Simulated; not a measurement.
## A computed series for GaP: response to strain

The parent structure is GaP in the zinc blende structure (space group F-43m, No. 216; a = 5.4390 Å). Axes: x, y, z lie along the cube axes.

Strains are applied to the cell and any free atomic positions relax; under biaxial strain the out-of-plane vector relaxes too; under stress the whole cell relaxes.

Calculations: plane-wave PAW DFT at the PBEsol level (unnamed code 420 eV), no spin-orbit coupling, earlier PAW set.

Notes on the quantities. energy relative to the base: free energy F; pressure: mean of the normal stresses, compression positive.

```csv
variant,gap character,electron mass,energy relative to the base,pressure,space group
base,"indirect, Γ → Γ–X (87 % along)","1.1 mₑ along k, 0.23 mₑ across (off the special points)",0 meV/atom,0.00 GPa,F-43m (No. 216)
"biaxial strain +3.58 %, plane normal [001], relaxed out of plane","indirect, Γ → Γ–M (81 % along)","0.88 mₑ along k, 0.23 mₑ across (off the special points)",+21 meV/atom,-2.97 GPa,I-4m2 (No. 119)
"biaxial strain +4.58 %, plane normal [110], relaxed out of plane","indirect, Γ → R","1.7 mₑ along k, 0.12 mₑ across (at R)",+46 meV/atom,-4.96 GPa,Imm2 (No. 44)
"biaxial strain −3.68 %, plane normal [111], relaxed out of plane","indirect, Γ → F",–,+36 meV/atom,5.47 GPa,R3m (No. 160)
isotropic strain −4.47 %,–,"1.4 mₑ along k, 0.21 mₑ across (off the special points)",+112 meV/atom,15.76 GPa,F-43m (No. 216)
isotropic strain +1.55 %,…,0.091 mₑ,…,…,F-43m (No. 216)
uniaxial strain ε_xx = −0.48 %,"indirect, Γ → Γ–M (87 % along)","1.1 mₑ along k, 0.23 mₑ across (off the special points)",+0.2 meV/atom,0.41 GPa,I-4m2 (No. 119)
uniaxial strain ε_yy = +3.02 %,"indirect, Γ → Γ–X (87 % along)","1.0 mₑ along k, 0.23 mₑ across (off the special points)",+7.5 meV/atom,-2.38 GPa,I-4m2 (No. 119)
uniaxial strain ε_zz = −0.62 %,"indirect, Γ → Γ–M (87 % along)","1.1 mₑ along k, 0.23 mₑ across (off the special points)",+0.3 meV/atom,0.53 GPa,I-4m2 (No. 119)
"uniaxial stress, 3 GPa tension along z","indirect, Γ → Γ–X (87 % along)","1.0 mₑ along k, 0.23 mₑ across (off the special points)",+5.4 meV/atom,–,I-4m2 (No. 119)
```

Question: What belongs in the blanks?

Answer: 
- isotropic strain +1.55 %, gap character: direct at Γ
- isotropic strain +1.55 %, energy relative to the base: +11 meV/atom
- isotropic strain +1.55 %, pressure: -3.53 GPa

A biaxial case was relaxed in a doubled cell and then solved in the primitive one. Effective masses come from finite differences of ±0.01 Å⁻¹. Along k means along the line from Γ to the band edge. Stability under load was not tested beyond the relaxation. Labels are those of the standard path for the cell's own space group.
